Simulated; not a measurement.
## Response to strain in V

Consider V in the bcc (W type) structure (space group Im-3m, No. 229; a = 2.999 Å; relaxed with 0.1 eV smearing). Axes: x, y, z lie along the cube axes.

Strains are applied to the cell and any free atomic positions relax.

Level of theory: PBE (PAW, no spin-orbit coupling), earlier PAW set.

Candidates:
(a) strain tensor (xx, yy, zz, yz, xz, xy) = (−0.80, +0.26, +2.25, +1.01, −0.34, +0.72) %
(b) tensor shear ε_xy = +3.16 %
(c) isotropic strain −1.66 %

Notes on the quantities. energy relative to the base: free energy F.

Q: Order them by energy relative to the base, lowest first.

A: (b) tensor shear ε_xy = +3.16 % (+3.8 meV/atom), (a) strain tensor (xx, yy, zz, yz, xz, xy) = (−0.80, +0.26, +2.25, +1.01, −0.34, +0.72) % (+5.1 meV/atom), (c) isotropic strain −1.66 % (+20 meV/atom)

No phonon test of stability was made. Starting moments died away, wholly or in part, for the base; another magnetic solution may exist. All final runs are without spin polarisation.
